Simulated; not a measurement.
Take SnO (space group P4/nmm, No. 129; layered, stacked along the Cartesian z axis; relaxed with 0.1 eV smearing) as the base.

```
CELL_PARAMETERS angstrom
      3.76748     0.00000     0.00000
      0.00000     3.76748     0.00000
      0.00000     0.00000     4.55721
ATOMIC_POSITIONS crystal
  Sn 0.50000 0.00000 0.25376
  Sn 0.00000 0.50000 0.74624
  O  0.00000 0.00000 0.00000
  O  0.50000 0.50000 0.00000
```

Cartesian axes are those of the cell as printed.

Calculations: PBEsol-D3(BJ), no spin-orbit coupling, earlier PAW set.

For the base:

| Quantity | Result |
|---|---|
| Pressure | 0.0 GPa |

The change: biaxial strain +2.70 %, plane normal [001], relaxed out of plane (Cartesian); in-plane vectors clamped, the third vector and the atoms free.

**Question.** What happens to the out-of-plane strain and pressure?

**Answer.** The out-of-plane strain comes out as -1.93 %; the pressure (mean of the normal stresses, compression positive) goes from zero to -2.9 GPa.

Whether these cells are dynamically stable was not tested. All final runs are without spin polarisation.
